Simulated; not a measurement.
Consider Ga2O3 (space group C2/m, No. 12; a = 12.2547 Å, b = 3.0389 Å, c = 5.8078 Å, α = γ = 90.00°, β = 103.81°).

All numbers come from r2SCAN (plane waves to 500 eV, PAW, without spin-orbit coupling), earlier PAW set.

One change was made to it. Results:

| quantity | base | after |
|---|---|---|
| width of the top valence band | 0.69 eV | 0.73 eV |
| band gap | 3.03 eV | 3.41 eV |
| smallest direct gap | 3.07 eV | 3.44 eV |
| density | 5.93 g/cm³ | 6.21 g/cm³ |

Problem. Which of these changes matches the shifts?
(A) pressure 2.1 GPa
(B) pressure 9 GPa
(C) pressure 22.5 GPa

Solution. B, pressure 9 GPa. For comparison, the band gap in the other runs: pressure 22.5 GPa gives 3.91 eV; pressure 2.1 GPa gives 3.13 eV. At 22.5 GPa the crystal is no longer the smoothly compressed starting structure: it relaxed to a markedly denser one (6.82 g/cm³) in the same space group, with a down to 10.69 Å and c up to 6.05 Å, so its gap belongs to a different structure from those at the lower pressures, even though the value happens to lie close to their trend.

Load acts through the strain it causes; cell and atoms are relaxed under it. Stability against distortions was not tested. Competing high-pressure phases were not computed.

The program is an electronic-structure code.
